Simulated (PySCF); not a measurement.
PySCF 2.14.0, WB97X/def2-svp: C=C1C[Si@H](N)[C@@H]1[SiH3], 18 atoms. The geometry is a generated start, not checked to be a minimum at this level.

```
Property                                  Result
-------------------  ---------------------------
task                         energy and gradient
method                                     wb97x
basis                                   def2-svp
two-electron scheme  exact four-centre integrals
mf.init_guess                    minao (default)
mf.DIIS                          CDIIS (default)
mf.diis_space                        8 (default)
mf.grids.level                       3 (default)
basis functions                              161
grid points                               216624
```

```xyz
18

C     -1.8711    -0.7546    -1.6531
C     -0.8145    -0.5776    -0.8460
C     -0.0552    -1.6129     0.0216
Si     1.4056    -0.4265     0.0383
N      2.1265    -0.1287     1.5344
C      0.0099     0.7099    -0.5348
Si    -0.8443     1.8946     0.7386
H     -2.2891     0.0766    -2.2110
H     -2.3245    -1.7345    -1.7594
H     -0.4876    -1.8061     1.0085
H      0.1675    -2.5724    -0.4544
H      2.4530    -0.7019    -0.9707
H      2.6235    -0.9568     1.8559
H      2.8346     0.5973     1.4477
H      0.3073     1.2931    -1.4130
H     -1.3297     1.1712     1.9431
H     -2.0105     2.5623     0.1012
H      0.0986     2.9671     1.1530
```
Charge 0, spin multiplicity 1.

The reference run uses exact four-centre integrals. One run each, on a shared machine, so no times are given.

Settings tried, all else as in the reference:
- mol.max_memory = 200 MB, mf.direct_scf_tol = 1e-10
- mol.max_memory = 200 MB, mf.direct_scf_tol = 1e-08, mf.conv_tol = 1e-06 Hartree
- mol.max_memory = 200 MB, mf.direct_scf_tol = 1e-09
- mol.max_memory = 200 MB, mf.direct_scf_tol = 1e-11

Question: Which of these stay within 1.0 meV/atom in energy, 10 meV/Å in forces (largest component) of the reference run?

Answer: Within it: mol.max_memory = 200 MB, mf.direct_scf_tol = 1e-11; mol.max_memory = 200 MB, mf.direct_scf_tol = 1e-09; mol.max_memory = 200 MB, mf.direct_scf_tol = 1e-10; mol.max_memory = 200 MB, mf.direct_scf_tol = 1e-08, mf.conv_tol = 1e-06 Hartree. No setting lies outside.

| setting | energy against the reference | difference in forces (largest component) |
|---|---|---|
| mol.max_memory = 200 MB, mf.direct_scf_tol = 1e-11 | under 0.001 meV/atom | under 0.001 meV/Å |
| mol.max_memory = 200 MB, mf.direct_scf_tol = 1e-09 | +0.0012 meV/atom | 0.018 meV/Å |
| mol.max_memory = 200 MB, mf.direct_scf_tol = 1e-10 | under 0.001 meV/atom | 0.020 meV/Å |
| mol.max_memory = 200 MB, mf.direct_scf_tol = 1e-08, mf.conv_tol = 1e-06 Hartree | under 0.001 meV/atom | 2.5 meV/Å |

Total energies are compared; such shifts often cancel in part in energy differences. The small max_memory forces a direct SCF, where direct_scf_tol acts; the reference holds its integrals in memory. Also tried and not ranked: mol.max_memory = 200 MB, mf.direct_scf_tol = 1e-08 (ended without SCF convergence in 50 cycles); mol.max_memory = 200 MB, mf.direct_scf_tol = 1e-12 (same energy as a listed run); mol.max_memory = 200 MB (same energy as a listed run); mol.max_memory = 200 MB, mf.direct_scf_tol = 1e-06, mf.conv_tol = 1e-06 Hartree (ended without SCF convergence in 50 cycles); mol.max_memory = 200 MB, mf.direct_scf_tol = 1e-07, mf.conv_tol = 1e-06 Hartree (ended without SCF convergence in 50 cycles). The tolerance is a choice made for this comparison.
